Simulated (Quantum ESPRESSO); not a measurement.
**Convergence tests of several settings on MnIr (P4mm, 2 atoms in the cell)**

```xyz
2
Lattice="2.6550 0.0000 0.0000 0.0000 2.6550 0.0000 0.0000 0.0000 3.6535" Properties=species:S:1:pos:R:3 pbc="T T T"
Mn     1.3275     1.3275     1.8767
Ir     0.0000     0.0000     0.0000
```
Moments meant for the start (each program seeds them in its own way; μB, in the order of the atoms Mn Ir): 4.0 0.0.

Base method: PBEsol, GBRV 1.5 ultrasoft (PBESOL) pseudopotentials (plane waves; Quantum ESPRESSO 7.5).

Base settings: ecutwfc = 50 Ry; ecutrho = 400 Ry; occupations = smearing; smearing = fd; degauss = 0.0073499 Ry; nspin = 2; potentials = {Mn: mn_pbesol_v1.5.uspp.F.UPF, Ir: ir_pbesol_v1.2.uspp.F.UPF}; K_POINTS = automatic 6 6 4 0 0 0; conv_thr = 1e-10 Ry; mixing_beta = 0.3.

The count of work is k-points × plane waves × bands × iterations; it is no time. Core times come from one kind of shared machine, to one figure; runs under 30 s give none.

**The k-point mesh**

The second cell is the first with its lattice scaled by 0.98.

Only quantities that move along the ladder and can be compared are tabulated.

The magnetic state is not the same in all runs (site moments differ, or a search went on to a lower state), so steps between rows are not convergence errors alone.

| K_POINTS | free energy less the last step's (meV/atom) | energy of the compressed cell less the first (meV/atom) | pressure (GPa) | largest difference of a force vector from the last step's (eV/Å) | net moment (μB/atom) | count of work / last | core time / last (rough) |
|---|---|---|---|---|---|---|---|
| automatic 2 2 2 0 0 0 | 751.69 | 12.50 | -6.79 | 0.390 | 0.390 | 0.085 | 0.3 |
| automatic 3 3 3 0 0 0 | 206.16 | 46.90 | -0.42 | 0.176 | 0.775 | 0.057 | – |
| automatic 5 5 4 0 0 0 | 8.47 | -11.75 | -11.31 | 0.015 | 0.490 | 0.24 | 0.4 |
| automatic 6 6 4 0 0 0 | 12.15 | -5.07 | -10.21 | 0.094 | 0.550 | 0.33 | 0.5 |
| automatic 7 7 5 0 0 0 | -10.49 | -1.40 | -9.50 | 0.026 | 0.645 | 0.30 | 0.6 |
| automatic 11 11 8 0 0 0 | 0.00 | -3.32 | -9.65 | 0.000 | 0.595 | 1.0 | 1 |

Coarsest K_POINTS that holds the net moment within 0.02 μB/atom: not settled: the last two steps still differ by 0.050 μB/atom, over half the tolerance, so the ladder does not show it.

**The k-point mesh at a smearing width of 0.05 eV**

In this ladder: degauss = 0.0036749 Ry.

The second cell is the first with its lattice scaled by 0.98.

Only quantities that move along the ladder and can be compared are tabulated.

The magnetic state is not the same in all runs (site moments differ, or a search went on to a lower state), so steps between rows are not convergence errors alone.

| K_POINTS | free energy less the last step's (meV/atom) | energy of the compressed cell less the first (meV/atom) | pressure (GPa) | largest difference of a force vector from the last step's (eV/Å) | net moment (μB/atom) | count of work / last | core time / last (rough) |
|---|---|---|---|---|---|---|---|
| automatic 4 4 3 0 0 0 | -83.62 | 12.64 | -7.23 | 0.088 | 0.915 | 0.092 | – |
| automatic 6 6 5 0 0 0 | 6.55 | -6.35 | -10.91 | 0.043 | 0.510 | 0.39 | 0.5 |
| automatic 9 9 7 0 0 0 | 7.00 | -5.84 | -8.86 | 0.003 | 0.665 | 0.62 | 0.9 |
| automatic 11 11 8 0 0 0 | 0.00 | -3.80 | -10.10 | 0.000 | 0.570 | 1.0 | 1 |

Coarsest K_POINTS that holds the net moment within 0.05 μB/atom: not settled: the last two steps still differ by 0.095 μB/atom, over half the tolerance, so the ladder does not show it.

**The SCF threshold**

The mesh stays at the base's, so the ladder's end is converged at best in this setting alone.

Only quantities that move along the ladder and can be compared are tabulated.

The two loosest runs stop before the magnetic moment has settled.

| conv_thr | free energy less the last step's (meV/atom) | largest difference of a force vector from the last step's (eV/Å) | net moment (μB/atom) | count of work / last |
|---|---|---|---|---|
| 0.0073 Ry | 45.45 | 0.172 | 1.095 | 0.22 |
| 7.3e-05 Ry | 0.39 | 0.002 | 0.585 | 0.44 |
| 7.3e-07 Ry | 0.00 | 0.001 | 0.550 | 0.59 |
| 1e-10 Ry | 0.00 | 0.000 | 0.550 | 0.85 |
| 7.3e-14 Ry | 0.00 | 0.000 | 0.550 | 1.0 |

Coarsest conv_thr that holds the net moment within 0.01 μB/atom of the last step, with all finer ones: 7.3e-07 Ry; the step before is off by 0.035 μB/atom.

Coarsest conv_thr that holds the forces within 0.01 eV/Å of the last step, with all finer ones: 7.3e-05 Ry, at 0.44 of the last step's count of work; the step before is off by 0.17 eV/Å.

Coarsest conv_thr that holds the free energy within 1 meV/atom of the last step, with all finer ones: 7.3e-05 Ry, at 0.44 of the last step's count of work; the step before is off by 45 meV/atom.

On the base run: the starting cell comes from a database of computed structures (which also holds hypothetical and non-ambient phases and stackings), without a prior relaxation at this level. Its lattice was rescaled by up to half a per cent. One atom was moved a little off its site on purpose. With one magnetic atom in the cell only a parallel order is possible, whereas MnIr is an antiferromagnet, so all values here belong to a ferromagnetic state that is not the ground state. In the base run, with a pressure of about -10 GPa the cell is away from its equilibrium volume at this level. Without a gap this mesh is coarse (it stands for a supercell whose shortest vector is 15 Å).
